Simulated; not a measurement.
Faces of anatase TiO2 in 1x1 cells, as slabs relaxed from ideal cuts; for each face the lowest of the symmetric, stoichiometric cuts and spin starts that were computed. The slabs keep the symmetry of their cuts; real faces may buckle, or reconstruct in larger cells. No spin-orbit coupling, no Hubbard U.

All values below come from PBE (plane waves to 420 eV, PAW).

```csv
face,cell area (Å²),outermost plane spacing of the ideal cut (Å),γ unrelaxed (J/m²),γ relaxed (J/m²),"ionisation potential, top face (eV)"
(001),14.43,0.42,1.09,1.04,6.97
(100),36.85,1.90,1.48,[?],[?]
(101),19.79,0.73,1.18,[?],7.43
(110),26.06,1.34,2.07,1.06,[?]
```

Fill in the missing entries.


- (100), γ relaxed (J/m²): 0.59
- (100), ionisation potential, top face (eV): 7.20
- (101), γ relaxed (J/m²): 0.45
- (110), ionisation potential, top face (eV): 6.70
